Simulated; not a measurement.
A computed series for MoP: alloy series

The parent structure is MoP (space group P-6m2, No. 187; a = 3.241 Å, c = 3.195 Å).

The other end (x = 1) is MoN (space group P-6m2, No. 187; a model cell, its experimental status unchecked): 10.18 Å³/atom, gap zero; this end may not be an ambient phase.

N replaces a fraction x of P; each row is one arrangement (x, atoms in the cell, starting space group or random), fully relaxed.

All numbers come from PBE, scalar-relativistic without spin-orbit coupling.

```
N fraction x           volume per atom (Å³/atom)
---------------------  -------------------------
0                                         14.532
0.25 (P-6m2, 8 atoms)                     13.361
0.25 (Cm, 8 atoms)                        13.618
0.667 (R32, 6 atoms)                           ?
0.75 (P-6m2, 8 atoms)                     11.292
1                                         10.179
```

Problem. Fit V(x) = (1 − x) V(0) + x V(1) − b x(1 − x) with the ends held (b = 0 is Vegard's rule) to the rows shown and predict the withheld row.

Solution. Least squares on the printed values gives b = -0.21 Å³/atom, against 11.629 Å³/atom from the straight line alone (largest residual 0.136 Å³/atom); this predicts 11.674 Å³/atom, and the run gives 11.934 Å³/atom, 0.260 higher.

Each cell is one ordered arrangement of few atoms, which overstates ordering effects compared with a random alloy. No phonon test of stability was made. All final runs are without spin polarisation. An odd electron count without spin: MoP, MoN and Mo3PN2.
